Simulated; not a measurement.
**Element substitutions in Ti2GaC**

Start from Ti$_{2}$GaC (space group P6_3/mmc, No. 194; a = 3.045 Å, c = 13.292 Å; relaxed with PBEsol from a computed database's structure, its experimental status unchecked).

Each row replaces one element on all its sites; cell and atoms are relaxed.

Calculations: PBEsol (PAW, spin-orbit coupling left out).

| variant | c/a ratio | density |
|---|---|---|
| base | 4.366 | 5.52 g/cm³ |
| Ga → Al | 4.490 | 4.11 g/cm³ |
| C → Pb | 5.630 | 8.30 g/cm³ |
| C → Sn | 5.792 | 6.61 g/cm³ |

Stability against distortions was not tested. As relaxed here, Ti2GaPb and Ti2GaSn are hypothetical phases, not in the database extracts checked. For Ti2AlC in this form, whether it has been made was not checked. The final runs are not spin-polarised. Ti2GaPb and Ti2GaSn changed shape or symmetry markedly on relaxing and may have left the parent's structure type. Ti2GaPb and Ti2GaSn have a high density of states at the Fermi level and may be magnetic at this level.
